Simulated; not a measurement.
Consider interstitial Cu in Ta3N5 (Cmcm), charge state +1. All values below come from PBE, PAW (plane waves to 420 eV).

Cell of 96 host sites held at the relaxed PBE lattice; the Γ point alone; Fermi-Dirac width 0.01 eV, spin-restricted; finite-size errors left in. No zero-point or tunnelling terms. Spin-orbit coupling is left out. The charge state is imposed; whether it is stable for some Fermi level was not computed. Sites that were not tried may lie lower.

Barriers: single points on a 2×2×2 k-point mesh shifted by half a step at the bands' geometries (they differ from the bands' own by up to 0.06 eV, and are uncertain by about as much).

The step: a direct jump of one Cu atom. Atoms about the jump, Cartesian Å from the middle of the jump, before and after:

```tsv
atom	x0	y0	z0	x1	y1	z1
Cu1	0.00	0.00	-1.12	0.00	0.00	1.12
N2	1.91	0.33	-1.34	1.95	0.35	-1.36
N3	-1.95	0.35	1.36	-1.91	0.33	1.34
N4	-1.91	0.33	-1.34	-1.95	0.35	-1.36
N5	1.95	0.35	1.36	1.91	0.33	1.34
N6	0.00	2.61	0.00	0.00	2.61	0.00
N7	0.00	-2.05	-1.80	0.00	-2.10	-1.82
N8	0.00	-2.10	1.82	0.00	-2.05	1.80
Ta9	-1.96	1.92	0.01	-1.96	1.92	-0.01
Ta10	1.96	1.92	0.01	1.96	1.92	-0.01
Ta11	1.99	-1.59	-2.00	1.96	-1.52	-1.94
Ta12	-1.96	-1.52	1.94	-1.99	-1.59	2.00
Ta13	-1.99	-1.59	-2.00	-1.96	-1.52	-1.94
Ta14	1.96	-1.52	1.94	1.99	-1.59	2.00
```

**Question.** Where do these atoms stand at the saddle point, and how high is it?

**Answer.** 
```json
[
 {"atom": "Cu1", "x": "0.00", "y": "-0.06", "z": "-0.01"},
 {"atom": "N2", "x": "1.79", "y": "0.33", "z": "-1.34"},
 {"atom": "N3", "x": "-1.79", "y": "0.33", "z": "1.33"},
 {"atom": "N4", "x": "-1.82", "y": "0.33", "z": "-1.34"},
 {"atom": "N5", "x": "1.82", "y": "0.33", "z": "1.33"},
 {"atom": "N6", "x": "0.00", "y": "2.59", "z": "0.00"},
 {"atom": "N7", "x": "0.00", "y": "-2.13", "z": "-1.82"},
 {"atom": "N8", "x": "0.00", "y": "-2.13", "z": "1.81"},
 {"atom": "Ta9", "x": "-1.96", "y": "1.94", "z": "-0.01"},
 {"atom": "Ta10", "x": "1.96", "y": "1.94", "z": "0.00"},
 {"atom": "Ta11", "x": "1.95", "y": "-1.54", "z": "-1.96"},
 {"atom": "Ta12", "x": "-1.95", "y": "-1.54", "z": "1.95"},
 {"atom": "Ta13", "x": "-1.95", "y": "-1.54", "z": "-1.97"},
 {"atom": "Ta14", "x": "1.95", "y": "-1.54", "z": "1.96"}
]
```
It lies 0.34 eV above the start and 0.34 eV above the end. The check of the saddle point's order was inconclusive, and it lies on a symmetry element of the cell, where a band can be held.
